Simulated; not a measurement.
Starting geometry of a relaxation of a model of amorphous Zr19O40 on rock-salt TiN (001), as a machine-learned potential (CHGNet) left it. It is a model cell: composition and starting density were chosen by hand.

```
CELL_PARAMETERS angstrom
      9.00904     0.00000     0.00000
      0.00000     9.00904     0.00000
      0.00000     0.00000    18.59846
ATOMIC_POSITIONS crystal
  N  0.15775 0.15289 0.01912
  N  0.15613 0.48757 0.01886
  N  0.16085 0.81932 0.02014
  N  0.49042 0.15615 0.01256
  N  0.48688 0.48981 0.01770
  N  0.48967 0.81959 0.02033
  N  0.82529 0.15420 0.02013
  N  0.82322 0.48359 0.01785
  N  0.82098 0.81963 0.01235
  N  0.99101 0.98854 0.12980
  N  0.99081 0.32239 0.13121
  N  0.98950 0.65524 0.12719
  N  0.32443 0.99015 0.13004
  N  0.32359 0.32261 0.13030
  N  0.32326 0.65588 0.12914
  N  0.65647 0.99047 0.12933
  N  0.65581 0.32292 0.13055
  N  0.65683 0.65493 0.12975
  N  0.15613 0.15810 0.24889
  N  0.15810 0.49121 0.24645
  N  0.15805 0.82743 0.24718
  N  0.48883 0.15867 0.24717
  N  0.49050 0.49173 0.24899
  N  0.48989 0.82620 0.24718
  N  0.82498 0.16032 0.24746
  N  0.82205 0.49014 0.24755
  N  0.82264 0.82434 0.24122
  N  0.98545 0.99233 0.36349
  N  0.99403 0.33157 0.36758
  N  0.99336 0.65785 0.34859
  N  0.32166 0.99644 0.36810
  N  0.32398 0.32778 0.35901
  N  0.32586 0.66301 0.35745
  N  0.65802 0.99507 0.35451
  N  0.65449 0.32647 0.36232
  N  0.65427 0.65956 0.36250
  Ti 0.99761 0.98833 0.01597
  Ti 0.99048 0.31384 0.01435
  Ti 0.99266 0.64543 0.01412
  Ti 0.32531 0.98211 0.01735
  Ti 0.31689 0.32715 0.01928
  Ti 0.32001 0.65812 0.01426
  Ti 0.65901 0.98578 0.01952
  Ti 0.65993 0.32719 0.02008
  Ti 0.65092 0.65153 0.01769
  Ti 0.15697 0.15626 0.13250
  Ti 0.15646 0.48893 0.13158
  Ti 0.15781 0.82249 0.13177
  Ti 0.48913 0.15707 0.13066
  Ti 0.48870 0.49055 0.13231
  Ti 0.48947 0.82242 0.13205
  Ti 0.82541 0.15686 0.13192
  Ti 0.82399 0.48816 0.13194
  Ti 0.82365 0.82187 0.12838
  Ti 0.99077 0.99189 0.24574
  Ti 0.99132 0.32625 0.24827
  Ti 0.99125 0.65755 0.24176
  Ti 0.32415 0.99236 0.24738
  Ti 0.32425 0.32593 0.24726
  Ti 0.32430 0.65844 0.24591
  Ti 0.65554 0.99349 0.24422
  Ti 0.65483 0.32476 0.24664
  Ti 0.65470 0.65717 0.24570
  Ti 0.15704 0.15923 0.36036
  Ti 0.16172 0.50436 0.36181
  Ti 0.15637 0.82422 0.36164
  Ti 0.48896 0.16213 0.36318
  Ti 0.49025 0.49384 0.36691
  Ti 0.48903 0.82832 0.36224
  Ti 0.81822 0.15936 0.35906
  Ti 0.82229 0.49610 0.35993
  Ti 0.82247 0.82402 0.35136
  Zr 0.83632 0.83797 0.66692
  Zr 0.13317 0.02380 0.69086
  Zr 0.66453 0.69759 0.50156
  Zr 0.46100 0.52952 0.85176
  Zr 0.18101 0.86105 0.83780
  Zr 0.54192 0.90449 0.79514
  Zr 0.68535 0.17995 0.69129
  Zr 0.94406 0.42582 0.67620
  Zr 0.94417 0.96814 0.49876
  Zr 0.83977 0.45769 0.85846
  Zr 0.30987 0.34010 0.65155
  Zr 0.14878 0.67191 0.56330
  Zr 0.15968 0.30785 0.81916
  Zr 0.82419 0.81968 0.88915
  Zr 0.32552 0.00359 0.50711
  Zr 0.50094 0.16485 0.89534
  Zr 0.64007 0.31645 0.51697
  Zr 0.00317 0.34727 0.49166
  Zr 0.45846 0.74103 0.66110
  O  0.85089 0.78436 0.45356
  O  0.31306 0.56941 0.63083
  O  0.04356 0.89631 0.60118
  O  0.76856 0.90349 0.56469
  O  0.13519 0.53753 0.47148
  O  0.33204 0.33276 0.89732
  O  0.65862 0.98284 0.90055
  O  0.15017 0.84351 0.47540
  O  0.64505 0.66438 0.61375
  O  0.05104 0.83741 0.74634
  O  0.60429 0.93675 0.68332
  O  0.81186 0.47935 0.48169
  O  0.76081 0.82462 0.78263
  O  0.27793 0.11750 0.61161
  O  0.30413 0.66567 0.88703
  O  0.80802 0.31050 0.60546
  O  0.88360 0.06114 0.69045
  O  0.15884 0.08852 0.80262
  O  0.76764 0.35818 0.74852
  O  0.32721 0.82889 0.58276
  O  0.52831 0.28832 0.62242
  O  0.55658 0.13475 0.78324
  O  0.33270 0.89333 0.73827
  O  0.48926 0.16051 0.47901
  O  0.65984 0.63244 0.89466
  O  0.96025 0.63515 0.63376
  O  0.34664 0.39499 0.76111
  O  0.11118 0.26338 0.70424
  O  0.95824 0.63459 0.90306
  O  0.63805 0.34927 0.89302
  O  0.01645 0.47823 0.78176
  O  0.52641 0.49999 0.48248
  O  0.50111 0.83943 0.47085
  O  0.12955 0.14288 0.48077
  O  0.50127 0.66577 0.76571
  O  0.01396 0.93983 0.90405
  O  0.82689 0.17288 0.47573
  O  0.37019 0.96983 0.88366
  O  0.10701 0.40080 0.58882
  O  0.98799 0.31407 0.90057
```

Calculation: PBE, scalar-relativistic without spin-orbit coupling (plane waves to 420 eV, PAW). Sampling: a 2×2×1 Γ-centred mesh; Fermi-Dirac width 0.1 eV; no spin polarisation. The cell may change along c alone.

Neighbours within N-N 1.70 Å, N-Ti 2.42 Å, N-Zr 2.71 Å, N-O 1.64 Å, Ti-Ti 3.12 Å, Ti-Zr 3.27 Å, Ti-O 2.49 Å, Zr-Zr 3.41 Å, Zr-O 2.76 Å, O-O 1.58 Å count as bonded. Two cations that share two anions don't count as bonded, nor two that share one unless they lie closer than Ti-Ti 3.04 Å, Ti-Zr 3.18 Å, Zr-Zr 3.32 Å.

What does the relaxation do?

The energy falls by 14 meV/atom in 15 steps, and the largest force component goes from 0.57 to 0.020 eV/Å. The run converged. The volume changes by -3.1 %, to 1463.3 Å³ (the energy change holds a step of up to some meV/atom where a fresh plane-wave basis is taken at the new cell). Stress components of up to 2.4 GPa stay. Mean coordination at one set of cut-offs (metal atoms count anions alone where O, N, F or Cl are present; crystal and film together): N 5.67 to 5.67, Ti 5.97 to 6.00, Zr 6.42 to 6.53, O 3.33 to 3.40.

Which 6 atoms move most, and how (Å, apart from the cell's own change and a common shift)?


| atom | dx | dy | dz |
|---|---|---|---|
| O95 | 0.04 | 0.90 | 0.42 |
| O92 | -0.19 | 0.18 | 0.33 |
| O108 | 0.08 | -0.03 | 0.41 |
| Zr75 | -0.17 | -0.21 | -0.16 |
| O100 | 0.12 | 0.23 | -0.12 |
| O111 | -0.18 | 0.03 | 0.20 |
